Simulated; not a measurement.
A geometry from early in the relaxation of a constructed model of the (111)B surface of zinc-blende GaP, P-terminated, 2x2 Mg adatom at T4 (bottom of the slab: 3 H on 4 bottom sites).

Host crystal: zinc-blende GaP, with a band gap (PBE, scalar-relativistic without spin-orbit coupling).

```xyz
36
Lattice="7.7885 0.0000 0.0000 -3.8942 6.7450 0.0000 0.0000 0.0000 30.0000" Properties=species:S:1:pos:R:3 pbc="T T T"
Ga     1.9471     1.1242     9.6606
Ga     5.8413     1.1242     9.6606
Ga     0.0000     4.4967     9.6606
Ga     3.8942     4.4967     9.6606
P      0.0000     2.2483    10.4555
P      3.8942     2.2483    10.4555
P     -1.9471     5.6208    10.4555
P      1.9471     5.6208    10.4555
Ga     0.0000     2.2483    12.8402
Ga     3.8942     2.2483    12.8402
Ga    -1.9471     5.6208    12.8402
Ga     1.9471     5.6208    12.8402
P      0.0000     0.0000    13.6351
P      3.8942     0.0000    13.6351
P     -1.9471     3.3725    13.6351
P      1.9471     3.3725    13.6351
Ga     0.0000     0.0000    16.0198
Ga     3.8942     0.0000    16.0198
Ga    -1.9471     3.3725    16.0198
Ga     1.9471     3.3725    16.0198
P      1.9471     1.1242    16.8147
P      5.8413     1.1242    16.8147
P      0.0000     4.4967    16.8147
P      3.8942     4.4967    16.8147
Ga     1.9471     1.1242    19.1994
Ga     5.8413     1.1242    19.1994
Ga     0.0000     4.4967    19.1994
Ga     3.8942     4.4967    19.1994
P      0.0000     2.2483    19.9943
P      3.8942     2.2483    19.9943
P     -1.9471     5.6208    19.9943
P      1.9471     5.6208    19.9943
H      1.9471     1.1242     8.0706
H      5.8413     1.1242     8.0706
H      0.0000     4.4967     8.0706
Mg     1.9471     1.1242    21.9294
```

Set-up: 36 atoms, 13.9 Å thick at the start with caps and adatoms (thin: gaps and levels are the slab's own); mesh 3x3x1; 0.025 eV smearing; dipole correction on; one frame; start symmetry kept, larger cells not searched; spin-polarised, no spin-orbit, no U.

**Question.** Which of the free atoms feel forces over three tenths of the largest in PBE, and what are they? Held atoms (counted from 1): 9, 10, 11, 12, 13, 14, 15, 16.

**Answer.** 

```
atom  Fx (eV/Å)     Fy     Fz
----  ---------  -----  -----
Ga4        0.00   0.00   1.67
Ga25       0.02  -0.01  -1.33
Mg36       0.02  -0.01  -1.22
P30       -0.52  -0.30   0.76
P31       -0.01   0.60   0.76
P29        0.50  -0.29   0.73
Ga1       -0.20   0.11  -0.61
Ga2        0.20   0.11  -0.60
Ga3        0.00  -0.23  -0.60
```
